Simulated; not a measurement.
For MgGeN₂ (Pna2₁, No. 33, 16 atoms in the cell; start mp-7798), LDA (PAW) gives:

- cohesive energy: 5.36 eV/atom
- band gap: 3.00 eV

**Question.** What does r²SCAN+rVV10 (PAW) give for the same quantities?

**Answer.** 
- cohesive energy: 4.65 eV/atom (shrinks by 0.71 eV/atom)
- band gap: 3.34 eV (increases by 0.34 eV)

Changes are worked out from the printed values.

Unless a cell is named, each level is at its own relaxed cell (LDA 11.46, r²SCAN+rVV10 11.68 Å³/atom).

Levels without +SOC have no spin–orbit coupling; where heavier elements are present it shifts gaps, mostly down, and can invert bands. Density-functional gaps are differences of (generalised) Kohn–Sham levels.

Caveats: the relaxation could not lower the start's symmetry, so the cell can be a saddle point above a distorted one (LDA, r²SCAN+rVV10). The program's density-functional and Hartree–Fock values are scalar-relativistic unless marked +SOC, with PAW data made under PBE.

A start named mp-… is a Materials Project structure, which need not be a measured phase.
